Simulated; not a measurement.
Start of a relaxation of (AlAs)7/(MgSe)7 wurtzite (11-20) superlattice on AlAs (AlAs and MgSe held in this type, which need not be the stable form):

```yaml
crystal:
  lattice:
    - [6.99971, 0.00000, 0.00000]
    - [0.00000, 6.64291, 0.00000]
    - [0.00000, 0.00000, 29.40671]
  atoms:
    - { symbol: Al, position: [0.00000, 0.00000, 0.00000] }
    - { symbol: As, position: [0.00000, 0.37600, 0.00000] }
    - { symbol: Al, position: [0.66667, 0.50000, 0.00000] }
    - { symbol: As, position: [0.66667, 0.87600, 0.00000] }
    - { symbol: Al, position: [0.50000, 0.00000, 0.06873] }
    - { symbol: As, position: [0.50000, 0.37600, 0.06873] }
    - { symbol: Al, position: [0.16667, 0.50000, 0.06873] }
    - { symbol: As, position: [0.16667, 0.87600, 0.06873] }
    - { symbol: Al, position: [0.00000, 0.00000, 0.13745] }
    - { symbol: As, position: [0.00000, 0.37600, 0.13745] }
    - { symbol: Al, position: [0.66667, 0.50000, 0.13745] }
    - { symbol: As, position: [0.66667, 0.87600, 0.13745] }
    - { symbol: Al, position: [0.50000, 0.00000, 0.20618] }
    - { symbol: As, position: [0.50000, 0.37600, 0.20618] }
    - { symbol: Al, position: [0.16667, 0.50000, 0.20618] }
    - { symbol: As, position: [0.16667, 0.87600, 0.20618] }
    - { symbol: Al, position: [0.00000, 0.00000, 0.27491] }
    - { symbol: As, position: [0.00000, 0.37600, 0.27491] }
    - { symbol: Al, position: [0.66667, 0.50000, 0.27491] }
    - { symbol: As, position: [0.66667, 0.87600, 0.27491] }
    - { symbol: Al, position: [0.50000, 0.00000, 0.34364] }
    - { symbol: As, position: [0.50000, 0.37600, 0.34364] }
    - { symbol: Al, position: [0.16667, 0.50000, 0.34364] }
    - { symbol: As, position: [0.16667, 0.87600, 0.34364] }
    - { symbol: Al, position: [0.00000, 0.00000, 0.41236] }
    - { symbol: As, position: [0.00000, 0.37600, 0.41236] }
    - { symbol: Al, position: [0.66667, 0.50000, 0.41236] }
    - { symbol: As, position: [0.66667, 0.87600, 0.41236] }
    - { symbol: Mg, position: [0.50000, 0.00000, 0.48379] }
    - { symbol: Se, position: [0.50000, 0.37600, 0.48379] }
    - { symbol: Mg, position: [0.16667, 0.50000, 0.48379] }
    - { symbol: Se, position: [0.16667, 0.87600, 0.48379] }
    - { symbol: Mg, position: [0.00000, 0.00000, 0.55792] }
    - { symbol: Se, position: [0.00000, 0.37600, 0.55792] }
    - { symbol: Mg, position: [0.66667, 0.50000, 0.55792] }
    - { symbol: Se, position: [0.66667, 0.87600, 0.55792] }
    - { symbol: Mg, position: [0.50000, 0.00000, 0.63205] }
    - { symbol: Se, position: [0.50000, 0.37600, 0.63205] }
    - { symbol: Mg, position: [0.16667, 0.50000, 0.63205] }
    - { symbol: Se, position: [0.16667, 0.87600, 0.63205] }
    - { symbol: Mg, position: [0.00000, 0.00000, 0.70618] }
    - { symbol: Se, position: [0.00000, 0.37600, 0.70618] }
    - { symbol: Mg, position: [0.66667, 0.50000, 0.70618] }
    - { symbol: Se, position: [0.66667, 0.87600, 0.70618] }
    - { symbol: Mg, position: [0.50000, 0.00000, 0.78031] }
    - { symbol: Se, position: [0.50000, 0.37600, 0.78031] }
    - { symbol: Mg, position: [0.16667, 0.50000, 0.78031] }
    - { symbol: Se, position: [0.16667, 0.87600, 0.78031] }
    - { symbol: Mg, position: [0.00000, 0.00000, 0.85444] }
    - { symbol: Se, position: [0.00000, 0.37600, 0.85444] }
    - { symbol: Mg, position: [0.66667, 0.50000, 0.85444] }
    - { symbol: Se, position: [0.66667, 0.87600, 0.85444] }
    - { symbol: Mg, position: [0.50000, 0.00000, 0.92857] }
    - { symbol: Se, position: [0.50000, 0.37600, 0.92857] }
    - { symbol: Mg, position: [0.16667, 0.50000, 0.92857] }
    - { symbol: Se, position: [0.16667, 0.87600, 0.92857] }
```

The numbers are results of PBE (plane waves to 420 eV, PAW), not measurements. Scalar-relativistic, without spin–orbit coupling. Its k-point mesh 4×4×1, Fermi–Dirac width 0.01 eV.

Held fixed: cell quantities a, b, angles; free forces relaxed under 0.02 eV/Å.

What does it relax into, and how much energy is released?

The energy falls by 0.860 eV, and the end has space group Pmc2_1, which the start had and the run cannot lower.

```yaml
crystal:
  lattice:
    - [6.99971, 0.00000, 0.00000]
    - [0.00000, 6.64291, 0.00000]
    - [0.00000, 0.00000, 29.76821]
  atoms:
    - { symbol: Al, position: [0.99215, 0.99460, 0.00485] }
    - { symbol: As, position: [0.99976, 0.36331, 0.00284] }
    - { symbol: Al, position: [0.67452, 0.49460, 0.00485] }
    - { symbol: As, position: [0.66690, 0.86331, 0.00284] }
    - { symbol: Al, position: [0.50396, 0.98636, 0.07056] }
    - { symbol: As, position: [0.49620, 0.36105, 0.07005] }
    - { symbol: Al, position: [0.16271, 0.48636, 0.07056] }
    - { symbol: As, position: [0.17047, 0.86105, 0.07005] }
    - { symbol: Al, position: [0.00143, 0.98697, 0.13807] }
    - { symbol: As, position: [0.99856, 0.36151, 0.13859] }
    - { symbol: Al, position: [0.66524, 0.48697, 0.13807] }
    - { symbol: As, position: [0.66811, 0.86151, 0.13859] }
    - { symbol: Al, position: [0.50097, 0.98725, 0.20618] }
    - { symbol: As, position: [0.49891, 0.36174, 0.20618] }
    - { symbol: Al, position: [0.16570, 0.48725, 0.20618] }
    - { symbol: As, position: [0.16776, 0.86174, 0.20618] }
    - { symbol: Al, position: [0.00143, 0.98697, 0.27430] }
    - { symbol: As, position: [0.99856, 0.36151, 0.27378] }
    - { symbol: Al, position: [0.66524, 0.48697, 0.27430] }
    - { symbol: As, position: [0.66811, 0.86151, 0.27378] }
    - { symbol: Al, position: [0.50396, 0.98636, 0.34180] }
    - { symbol: As, position: [0.49620, 0.36105, 0.34231] }
    - { symbol: Al, position: [0.16271, 0.48636, 0.34180] }
    - { symbol: As, position: [0.17047, 0.86105, 0.34231] }
    - { symbol: Al, position: [0.99215, 0.99460, 0.40751] }
    - { symbol: As, position: [0.99976, 0.36331, 0.40952] }
    - { symbol: Al, position: [0.67452, 0.49460, 0.40751] }
    - { symbol: As, position: [0.66690, 0.86331, 0.40952] }
    - { symbol: Mg, position: [0.50003, 0.00183, 0.48018] }
    - { symbol: Se, position: [0.52164, 0.39184, 0.47985] }
    - { symbol: Mg, position: [0.16664, 0.50183, 0.48018] }
    - { symbol: Se, position: [0.14503, 0.89184, 0.47985] }
    - { symbol: Mg, position: [0.99281, 0.00912, 0.55557] }
    - { symbol: Se, position: [0.02278, 0.39453, 0.55660] }
    - { symbol: Mg, position: [0.67386, 0.50912, 0.55557] }
    - { symbol: Se, position: [0.64388, 0.89453, 0.55660] }
    - { symbol: Mg, position: [0.49488, 0.00942, 0.63145] }
    - { symbol: Se, position: [0.52118, 0.39546, 0.63077] }
    - { symbol: Mg, position: [0.17179, 0.50942, 0.63145] }
    - { symbol: Se, position: [0.14549, 0.89546, 0.63077] }
    - { symbol: Mg, position: [0.99606, 0.00834, 0.70618] }
    - { symbol: Se, position: [0.02017, 0.39470, 0.70618] }
    - { symbol: Mg, position: [0.67061, 0.50834, 0.70618] }
    - { symbol: Se, position: [0.64650, 0.89470, 0.70618] }
    - { symbol: Mg, position: [0.49488, 0.00942, 0.78092] }
    - { symbol: Se, position: [0.52118, 0.39546, 0.78159] }
    - { symbol: Mg, position: [0.17179, 0.50942, 0.78092] }
    - { symbol: Se, position: [0.14549, 0.89546, 0.78159] }
    - { symbol: Mg, position: [0.99281, 0.00912, 0.85680] }
    - { symbol: Se, position: [0.02278, 0.39453, 0.85576] }
    - { symbol: Mg, position: [0.67386, 0.50912, 0.85680] }
    - { symbol: Se, position: [0.64388, 0.89453, 0.85576] }
    - { symbol: Mg, position: [0.50003, 0.00183, 0.93218] }
    - { symbol: Se, position: [0.52164, 0.39184, 0.93251] }
    - { symbol: Mg, position: [0.16664, 0.50183, 0.93218] }
    - { symbol: Se, position: [0.14503, 0.89184, 0.93251] }
```
